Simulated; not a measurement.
Start from HfO₂ (space group P4_2/nmc, No. 137; a = 3.605 Å, c = 5.265 Å).

(Cell as relaxed with PBE.)

Levels (PAW, earlier PAW set): PBE (420 eV, no spin-orbit coupling); PBEsol (420 eV, spin-orbit coupling left out).

Each level relaxes its own structure.

```
base                      PBE    PBEsol
-------------------  --------  --------
volume per atom      11.40 Å³  10.96 Å³
lattice parameter a   3.605 Å   3.568 Å
band gap              4.67 eV   4.57 eV
```

It is then changed as follows: a hydrostatic pressure of 75 GPa.

```csv
quantity,PBE,PBEsol
shortest interatomic distance,2.065 Å,2.050 Å
shift of the gap caused by the change,-0.47 eV,-0.48 eV
band gap,4.20 eV,4.09 eV
```

PBE's shortest interatomic distance lies 0.015 Å above PBEsol's (0.7 %); PBE's band gap lies 0.11 eV above PBEsol's. Neither level is exact; PBEsol is the comparison here, not a measurement.

With Hf present, leaving out spin-orbit coupling can change the band edges. Load acts through the strain it causes; cell and atoms are relaxed under it. Whether these cells are dynamically stable was not tested. No other phases were tried under pressure. At 75 GPa the tetragonal distortion is gone at both levels: the cell has relaxed to cubic fluorite (Fm-3m), so the shift of the gap includes this change of structure. The tetragonal starting structure is not the one that HfO2 has at room temperature and ambient pressure.
